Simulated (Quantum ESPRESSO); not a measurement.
**A self-consistent single point of Ca (Fm-3m, 1 atom in the cell) with Quantum ESPRESSO**

Method: PBEsol, PseudoDojo standard norm-conserving (PBESOL) pseudopotentials (plane waves; Quantum ESPRESSO 7.5).

Input:

```fortran
&CONTROL
  calculation = 'scf',
  prefix = 'scf',
  outdir = './out',
  pseudo_dir = './',
  tprnfor = .true.,
  tstress = .true.,
/
&SYSTEM
  ibrav = 0,
  nat = 1,
  ntyp = 1,
  ecutwfc = 70,
  occupations = 'smearing',
  smearing = 'gauss',
  degauss = 0.0073499,
/
&ELECTRONS
  conv_thr = 1.0d-9,
/
ATOMIC_SPECIES
Ca    40.0780  Ca.upf
CELL_PARAMETERS {bohr}
   0.00000000     5.28815289     5.28815289
   5.28815289     0.00000000     5.28815289
   5.28815289     5.28815289     0.00000000
ATOMIC_POSITIONS {crystal}
Ca    0.00000000    0.00000000    0.00000000
K_POINTS {automatic}
10 10 10  0 0 0
```

The program printed (abridged):

```
     Message from routine setup:
     using ibrav=0 with symmetry is DISCOURAGED, use correct ibrav instead
     G-vector sticks info
     --------------------
     sticks:   dense  smooth     PW     G-vecs:    dense   smooth      PW
     Sum        1069    1069    313                23409    23409    3839

     bravais-lattice index     =            0
     lattice parameter (alat)  =       7.4786  a.u.
     unit-cell volume          =     295.7617 (a.u.)^3
     number of atoms/cell      =            1
     number of atomic types    =            1
     number of electrons       =        10.00
     number of Kohn-Sham states=            9
     kinetic-energy cutoff     =      70.0000  Ry
     charge density cutoff     =     280.0000  Ry
     scf convergence threshold =      1.0E-09
     mixing beta               =       0.7000
     number of iterations used =            8  plain     mixing
     Exchange-correlation= PBESOL
                           (   1   4  10   8   0   0   0)

     crystal axes: (cart. coord. in units of alat)
               a(1) = (   0.000000   0.707107   0.707107 )
               a(2) = (   0.707107   0.000000   0.707107 )
               a(3) = (   0.707107   0.707107   0.000000 )

     reciprocal axes: (cart. coord. in units 2 pi/alat)
               b(1) = ( -0.707107  0.707107  0.707107 )
               b(2) = (  0.707107 -0.707107  0.707107 )
               b(3) = (  0.707107  0.707107 -0.707107 )

     ./Ca.upf
     Pseudo is Norm-conserving + core correction, Zval = 10.0
     Using radial grid of 1746 points,  6 beta functions with:

     atomic species   valence    mass     pseudopotential
     Ca               10.00    40.07800     Ca( 1.00)

     48 Sym. Ops., with inversion, found

   Cartesian axes

     site n.     atom                  positions (alat units)
         1        Ca     tau(   1) = (   0.0000000   0.0000000   0.0000000  )

     number of k points=    47  Gaussian smearing, width (Ry)=  0.0073
                       cart. coord. in units 2pi/alat
        k(    1) = (   0.0000000   0.0000000   0.0000000), wk =   0.0020000
        k(    2) = (   0.0707107   0.0707107  -0.0707107), wk =   0.0160000
        k(    3) = (   0.1414214   0.1414214  -0.1414214), wk =   0.0160000
   [... 44 lines left out ...]

     Dense  grid:    23409 G-vectors     FFT dimensions: (  40,  40,  40)

     Initial potential from superposition of free atoms

     starting charge       9.9953, renormalised to      10.0000

     Self-consistent Calculation

     iteration #  1     ecut=    70.00 Ry     beta= 0.70
     Davidson diagonalization with overlap
     ethr =  1.00E-02,  avg # of iterations =  8.9

     Threshold (ethr) on eigenvalues was too large:
     Diagonalizing with lowered threshold

     Davidson diagonalization with overlap
     c_bands:  1 eigenvalues not converged
     c_bands:  1 eigenvalues not converged
     c_bands:  2 eigenvalues not converged
     c_bands:  1 eigenvalues not converged
     c_bands:  1 eigenvalues not converged
     c_bands:  1 eigenvalues not converged
     ethr =  1.45E-05,  avg # of iterations = 12.0

     total energy              =     -77.28465362 Ry
     estimated scf accuracy    <       0.00137835 Ry

     iteration #  2     ecut=    70.00 Ry     beta= 0.70
     Davidson diagonalization with overlap
     ethr =  1.38E-05,  avg # of iterations =  1.3

     total energy              =     -77.28476903 Ry
     estimated scf accuracy    <       0.00011658 Ry

     iteration #  3     ecut=    70.00 Ry     beta= 0.70
     Davidson diagonalization with overlap
     c_bands:  1 eigenvalues not converged
     ethr =  1.17E-06,  avg # of iterations =  4.4

     total energy              =     -77.28477625 Ry
     estimated scf accuracy    <       0.00000210 Ry

     iteration #  4     ecut=    70.00 Ry     beta= 0.70
     Davidson diagonalization with overlap
     ethr =  2.10E-08,  avg # of iterations =  3.7

     total energy              =     -77.28477715 Ry
     estimated scf accuracy    <       0.00000008 Ry

     iteration #  5     ecut=    70.00 Ry     beta= 0.70
     Davidson diagonalization with overlap
     ethr =  8.00E-10,  avg # of iterations =  3.2

     total energy              =     -77.28477717 Ry
     estimated scf accuracy    <          4.6E-09 Ry

     iteration #  6     ecut=    70.00 Ry     beta= 0.70
     Davidson diagonalization with overlap
     ethr =  4.64E-11,  avg # of iterations =  3.7

     End of self-consistent calculation

          k = 0.0000 0.0000 0.0000 (  2891 PWs)   bands (ev):

   -37.2831 -18.2737 -18.2737 -18.2737   0.7194   6.9508   6.9508   6.9513
     7.9772

          k = 0.0707 0.0707-0.0707 (  2885 PWs)   bands (ev):

   -37.2820 -18.2854 -18.2753 -18.2753   0.8846   6.7777   7.0106   7.0106
     7.9277

   [... 45 blocks of this kind left out ...]

     the Fermi energy is     4.7030 ev

!    total energy              =     -77.28477717 Ry
     estimated scf accuracy    <          1.8E-10 Ry
     smearing contrib. (-TS)   =      -0.00047189 Ry
     internal energy E=F+TS    =     -77.28430529 Ry

     The total energy is F=E-TS. E is the sum of the following terms:
     one-electron contribution =     -39.65780943 Ry
     hartree contribution      =      20.12650175 Ry
     xc contribution           =     -14.40268068 Ry
     ewald contribution        =     -43.35031692 Ry

     convergence has been achieved in   6 iterations

     Forces acting on atoms (cartesian axes, Ry/au):

     atom    1 type  1   force =     0.00000000    0.00000000    0.00000000

     Total force =     0.000000     Total SCF correction =     0.000000

          total   stress  (Ry/bohr**3)                   (kbar)     P=      -12.49
  -0.00008492  -0.00000000  -0.00000000          -12.49       -0.00       -0.00
  -0.00000000  -0.00008492   0.00000000           -0.00      -12.49        0.00
   0.00000000   0.00000000  -0.00008492            0.00        0.00      -12.49

   JOB DONE.
```

The run converged in 6 iterations.

The starting cell has typed, rounded lattice constants, without a prior relaxation at this level. Its lattice was rescaled by up to half a per cent.
